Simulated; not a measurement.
System: MgCl₂ (R-3m, No. 166). Method: r²SCAN+rVV10 (PAW).

Run with plane-wave cutoff 560 eV, 12×12×12 k mesh, Fermi–Dirac smearing 0.01 eV, scalar-relativistic PAW data made under PBE.

Computed at the level's own relaxed cell.

Task: What does this level give for the band gap, lattice constant a and c axis length?

Result: 
* **band gap**: 6.35 eV (on the SCF k mesh)
* **lattice constant a**: 3.625 Å
* **c axis length**: 17.517 Å

Measured, for comparison: band gap 7.5 eV (temperature not stated, no zero-point or thermal correction; as tabulated in Aguado et al. (1999), arXiv:cond-mat/9901145). Computed (rounded) less measured: band gap -1.15 eV.

Note: the relaxation could not lower the start's symmetry, so the cell can be a saddle point above a distorted one.

The computed numbers hold no vibrational or temperature effects.
